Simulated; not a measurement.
Abridged output:

```
Relaxation: its limit of steps is 50 (relax.max_steps)
Pseudopotential: P, paw, valence charge 5
Crystal: 4 atoms, lattice volume = 77.305 Å³
Basis set: ecut = 500 eV, 1915 PW (Γ), exchange–correlation on 180×180×128 points (64 copies of the dense FFT grid, shifted against one another)
Bands: 14, of which v1, the nominal top of the filled ones, is band 10 counted from 1 (9 counted from 0)
Symmetry: 8 space group operations
k-points: 155 of 800
Functional: x = r2scan, c = r2scan + rvv10(b = 11.95, C = 0.0093); τ floored in thin density (d = 2e-4 eV/Å³)
SCF iter   1: F=—  HF=-3034.624565 eV  |F-HF|=—  |Δ(HF+E_count)|=         —  Δρ=4.79e-3  dr2=2.18e-2  dr2_τ=3.48e-2  ethr=1.77e-3  ⟨swp⟩=7.6  Hψ=16326  notcnv=0
SCF iter   2: F=—  HF=-3034.657041 eV  |F-HF|=—  |Δ(HF+E_count)|=   3.25e-2  Δρ=2.37e-3  dr2=3.60e-3  dr2_τ=1.25e-4  ethr=1.09e-4  ⟨swp⟩=3.4  Hψ=6153  notcnv=0
SCF 1 converged in 8 iterations: F = -3034.656811 eV  dr2 = 1.49e-11
relax step   1: F+E_penalty+E_count = -3034.65681114 eV  Δ(F+E_penalty+E_count) = +0.000e0 eV  max|allowed force component| = 2.888e-1 eV/Å  Δτ_max = 0.0000 Å  (8 SCF iters, accepted)
Crystal: 4 atoms, lattice volume = 77.305 Å³
SCF iter   1: F=—  HF=-3034.663319 eV  |F-HF|=—  |Δ(HF+E_count)|=         —  Δρ=7.45e-4  dr2=2.56e-4  dr2_τ=4.31e-4  ethr=1.24e-6  ⟨swp⟩=3.0  Hψ=11701  notcnv=0
SCF iter   2: F=—  HF=-3034.663734 eV  |F-HF|=—  |Δ(HF+E_count)|=   4.16e-4  Δρ=3.86e-4  dr2=5.74e-5  dr2_τ=1.46e-6  ethr=1.24e-6  ⟨swp⟩=2.0  Hψ=3596  notcnv=0
SCF 2 converged in 7 iterations: F = -3034.663760 eV  dr2 = 8.63e-12
relax step   2: F+E_penalty+E_count = -3034.66376033 eV  Δ(F+E_penalty+E_count) = -6.949e-3 eV  max|allowed force component| = 1.046e-1 eV/Å  Δτ_max = 0.0092 Å  (7 SCF iters, accepted)
Crystal: 4 atoms, lattice volume = 77.305 Å³
SCF iter   1: F=—  HF=-3034.664636 eV  |F-HF|=—  |Δ(HF+E_count)|=         —  Δρ=3.91e-4  dr2=6.88e-5  dr2_τ=1.20e-4  ethr=3.61e-6  ⟨swp⟩=3.4  Hψ=8353  notcnv=0
SCF iter   2: F=—  HF=-3034.664755 eV  |F-HF|=—  |Δ(HF+E_count)|=   1.19e-4  Δρ=2.05e-4  dr2=1.60e-5  dr2_τ=3.92e-7  ethr=3.44e-7  ⟨swp⟩=2.1  Hψ=4919  notcnv=0
SCF 3 converged in 7 iterations: F = -3034.664761 eV  dr2 = 6.84e-11
relax step   3: F+E_penalty+E_count = -3034.66476142 eV  Δ(F+E_penalty+E_count) = -1.001e-3 eV  max|allowed force component| = 1.646e-3 eV/Å  Δτ_max = 0.0049 Å  (7 SCF iters, accepted)
Crystal: 4 atoms, lattice volume = 77.305 Å³
SCF iter   1: F=—  HF=-3034.664761 eV  |F-HF|=—  |Δ(HF+E_count)|=         —  Δρ=1.95e-7  dr2=6.84e-11  dr2_τ=4.17e-13  ethr=1.00e-12  ⟨swp⟩=2.5  Hψ=16114  notcnv=0
SCF iter   2: F=-3034.664761 eV  HF=-3034.664761 eV  |F-HF|=4.55e-12  |Δ(HF+E_count)|=  1.00e-11  Δρ=1.10e-7  dr2=1.32e-11  dr2_τ=3.87e-13  ethr=1.00e-12  ⟨swp⟩=5.0  Hψ=7759  notcnv=0
SCF 4 converged in 2 iterations: F = -3034.664761 eV  dr2 = 1.32e-11
SCF converged after 2 iterations
Free energy (F): -3034.664761 eV
Internal energy: -3034.664049 eV  (E = F + TS)
E sigma→0 (E₀):  -3034.664405 eV
Entropy (-TS):   -0.000712 eV (-0.178 meV/atom)
Fermi energy:    7.515499 eV
--- Forces (eV/Å), atoms counted from 1 ---
  atom   1  P      0.00000000    -0.00156596    -0.00164474
  atom   2  P      0.00000000     0.00156596     0.00164474
  atom   3  P      0.00000000    -0.00156596     0.00164474
  atom   4  P      0.00000000     0.00156596    -0.00164474
--- Stress (GPa, compression-positive) ---
        0.860718       0.000000       0.000000
        0.000000      -0.069406       0.000000
        0.000000       0.000000       1.194471
  P = ⅓ Tr σ = 0.6619 GPa (6.619 kbar)
--- Relaxed structure (3 steps of the walk, 3 accepted, 0 SCFs on fresh bases) ---
  atoms:
    - { symbol: P, position: [0.40033978739795506, 0.5996602126020449, 0.5822048570200544] }
    - { symbol: P, position: [0.5996602126020449, 0.40033978739795506, 0.41779514297994547] }
    - { symbol: P, position: [0.9003397873979551, 0.09966021260204494, 0.9177951429799455] }
    - { symbol: P, position: [0.09966021260204494, 0.9003397873979551, 0.08220485702005446] }
```

**Question.** The starting cell is that of black phosphorus, compressed slightly along c from its relaxed length. What was computed, and what are the main results?

**Answer.** The atoms of black phosphorus (space group Cmce, No. 64), 4 in the cell, were relaxed with the strained cell held fixed, by DFT with r2SCAN+rVV10, PAW potentials and a 500 eV plane-wave cutoff, no SOC. The last SCF converged to F = -3034.664761 eV, or -758.6662 eV per atom, at a mean pressure of 0.66 GPa, which belongs to the strained cell and not to the crystal at rest. The total energy compares only with runs of the same code, potentials and settings.

Relaxations can't break the symmetry they start with, and stability was not tested.

Keys are those of the program.
